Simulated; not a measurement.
Base system: ZrO2 in the fluorite structure (space group Fm-3m, No. 225; a = 5.0893 Å). Axes: x, y, z lie along the cube axes.

Calculations: r2SCAN, spin-orbit coupling left out.

Small strains at fixed cell, atoms relaxed; stresses less that of the base, compression positive, in the order xx, yy, zz, yz, xz, xy:

| strain tensor components (%) | stress (GPa) |
|---|---|
| -0.76, -0.08, -0.66, -0.42, 0.14, -0.08 | 5.23, 2.02, 4.76, 0.63, -0.21, 0.12 |
| 0.00, -0.92, 0.00, 0.00, 0.00, 0.00 | 0.99, 5.30, 0.99, 0.00, 0.00, 0.00 |
| 0.00, 1.28, 0.00, 0.00, 0.00, 0.00 | -1.25, -7.03, -1.25, 0.00, 0.00, 0.00 |
| 0.00, 0.00, 0.00, 0.39, 0.00, 0.00 | 0.01, 0.01, 0.01, -0.55, 0.00, 0.00 |

Extract the cubic elastic constants and what follows from them, and test mechanical stability.

With σ_ii = C11 ε_ii + C12 (tr ε − ε_ii) and σ_ij = 2 C44 ε_ij (tension positive), least squares gives C11 ≈ 566 GPa, C12 ≈ 107 GPa and C44 ≈ 72 GPa (good to about 1 GPa or a few per cent; finite strains leave residuals up to 0.2 GPa). Then B = (C11 + 2 C12)/3 ≈ 260 GPa, C′ = (C11 − C12)/2 ≈ 230 GPa and the Zener ratio C44/C′ ≈ 0.3. The Born criteria for a cubic crystal are met. Phonon stability is a separate test, not made here.

No phonon test of stability was made. This is not the structure that ZrO2 has at room temperature and ambient pressure.
